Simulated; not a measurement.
Surface: Si(100) surface of dimers buckled in the p(2x2) pattern, one row of 4 dimers, 5 layers, bottom layer H-capped and fixed; cell 7.7 x 15.3 Å; about 6 Å thick over the host's atoms, 24 atoms held; the lower dihydride is canted and the layers over it are shifted sideways by a few tenths of an Å, alike in all states. Computed with PBE-D3(BJ) (plane waves to 420 eV, PAW). k mesh 2 x 1 x 1. The slab states were run without spin polarisation. A thicker slab, a larger cell or a denser mesh can move such energies by a tenth of an eV or more. Electronic energies at 0 K: ends relaxed, saddle points by climbing-image NEB or a search from the band's top, no zero-point energy. The saddle order is not shown. The ends were relaxed from one prepared geometry each.

Step: the adsorbed H takes the CH3 group off the adsorbed OCH3, giving CH4 that is still held close to the surface at the end of the path. The H comes from the dimer's periodic image in the next row. It starts from the product of an earlier step (CH3OH dissociates at its O-H bond, O on Si and H on Si (intradimer)). Bonds to break: Si(28)-H(a3), C(a0)-O(a1). Bonds to form or keep: C(a0)-H(a3).

Relaxed start, atoms near the reaction:

```
atom     x (Å)   y (Å)   z (Å)
------  ------  ------  ------
Si(1)    9.671   4.453   7.181
Si(3)    4.229   4.496   7.886
Si(5)    8.715   6.435   6.381
Si(7)    4.689   6.336   6.426
Si(9)   10.579   6.303   4.901
Si(11)   6.690   6.363   5.143
Si(28)   9.384   8.319   7.619
Si(29)   9.671  12.174   7.180
Si(30)   4.105   8.313   7.595
Si(31)   4.231  12.126   7.879
Si(32)   8.716  10.193   6.366
Si(34)   4.683  10.285   6.421
Si(36)  10.574  10.101   4.893
Si(38)   6.684  10.220   5.142
C(a0)    5.958   8.279   9.523
O(a1)    4.570   8.290   9.199
H(a2)    6.466   9.180   9.136
H(a3)    8.861   8.304   9.023
H(a4)    6.055   8.261  10.616
H(a5)    6.459   7.388   9.107
```

What does the calculation give for this step?

Barrier 1.96 eV forward and 0.76 eV back, reaction energy +1.19 eV (the top comes from a saddle search started at the highest image of an unfinished band). The reaction energy doesn't include the full desorption of CH4.

How long are the bonds that change, at the top of the path?


```csv
pair,start (Å),top (Å),end (Å)
Si(28)-H(a3),1.50,1.66,2.18
C(a0)-O(a1),1.43,2.11,3.33
C(a0)-H(a3),2.94,1.44,1.12
```
